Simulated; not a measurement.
The reference is HfN in the rock salt structure (space group Fm-3m, No. 225; a = 4.548 Å; relaxed with 0.1 eV smearing). Axes: x, y, z lie along the cube axes.

Structures relaxed with PBE (PAW, scalar-relativistic without spin-orbit coupling).

Base:

Simulated powder pattern, Cu Kα1, λ = 1.54056 Å (kinematic, ideal powder, no thermal factors, no anomalous dispersion; the 14 strongest lines at most, above 2 %, up to 2θ = 90°):

| 2θ (°) | I/Imax (%) | hkl |
|---|---|---|
| 34.12 | 100 | (111) |
| 39.60 | 68 | (200) |
| 57.24 | 46 | (220) |
| 68.35 | 44 | (311) |
| 71.84 | 16 | (222) |
| 85.29 | 7.7 | (400) |

After one change:

Simulated powder pattern, Cu Kα1, λ = 1.54056 Å (kinematic, ideal powder, no thermal factors, no anomalous dispersion; the 14 strongest lines at most, above 2 %, up to 2θ = 90°):

```json
[
 {"2θ (°)": "33.78", "I/Imax (%)": "100"},
 {"2θ (°)": "38.40", "I/Imax (%)": "24"},
 {"2θ (°)": "39.60", "I/Imax (%)": "44"},
 {"2θ (°)": "56.34", "I/Imax (%)": "32"},
 {"2θ (°)": "57.24", "I/Imax (%)": "15"},
 {"2θ (°)": "66.51", "I/Imax (%)": "16"},
 {"2θ (°)": "68.14", "I/Imax (%)": "29"},
 {"2θ (°)": "71.05", "I/Imax (%)": "16"},
 {"2θ (°)": "82.25", "I/Imax (%)": "2.7"},
 {"2θ (°)": "85.29", "I/Imax (%)": "5.0"}
]
```

Q: Name the change that was made.
A) uniaxial strain ε_zz = −2.50 %
B) uniaxial strain ε_zz = −3.00 %
C) uniaxial strain ε_zz = +2.00 %
D) uniaxial strain ε_zz = +3.00 %

A: D, uniaxial strain ε_zz = +3.00 %. Its volume per atom is 12.11 Å³ against 11.76 Å³, and its space group is I4/mmm (No. 139).

No phonon test of stability was made. All final runs are without spin polarisation.
